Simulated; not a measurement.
Faces of bcc K in 1x1 cells, as slabs relaxed from ideal cuts; for each face the lowest of the symmetric, stoichiometric cuts and spin starts that were computed. The slabs keep the symmetry of their cuts; real faces may buckle, or reconstruct in larger cells. The slabs are thin (5 to 10 atomic layers). Those of (210) and (211) rearranged right through to their middle on relaxing and are no longer bcc inside, so their relaxed γ and work functions aren't those of faces on a bcc crystal, and differences of about 0.01 J/m² don't rank the faces. No spin-orbit coupling, no Hubbard U.

All values below come from PBE (plane waves to 420 eV, PAW).

| face | cell area (Å²) | outermost plane spacing of the ideal cut (Å) | γ unrelaxed (J/m²) | γ relaxed (J/m²) | work function, top face (eV) |
|---|---|---|---|---|---|
| (100) | 27.88 | 2.64 | 0.11 | 0.11 | 2.22 |
| (111) | 48.29 | 1.52 | 0.13 | 0.13 | 2.22 |
| (210) | 62.34 | 1.18 | 0.12 | 0.12 | 2.30 |
| (211) | 34.14 | 2.16 | 0.12 | 0.11 | 2.30 |
